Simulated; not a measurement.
## Energy of PbSe (space group No. 63) less that of rock-salt PbSe, by level of theory

No measured value is used here.

```
level (code)         value (meV/atom)
-------------------  ----------------
LDA                       43
PBE                       49
PBEsol                    43
PBE-D3(BJ)                42
PBE-D4                    41
```

Density-functional levels without +SOC have no spin–orbit coupling. LDA, PBE, PBEsol, PBE-D3(BJ), PBE-D4: the relaxation could not lower the start's symmetry, so the cell can be a saddle point above a distorted one. Each level is taken at its own relaxed cell, except PBE-D4, which is taken at the PBE-D3(BJ) cells. The PBE-D4 calculation warned that an interatomic distance lies near a switch of the dispersion term, which can move a relaxed cell. The program's density-functional and Hartree–Fock values are scalar-relativistic unless marked +SOC, with PAW data made under PBE.

The program is a code for electronic structure.
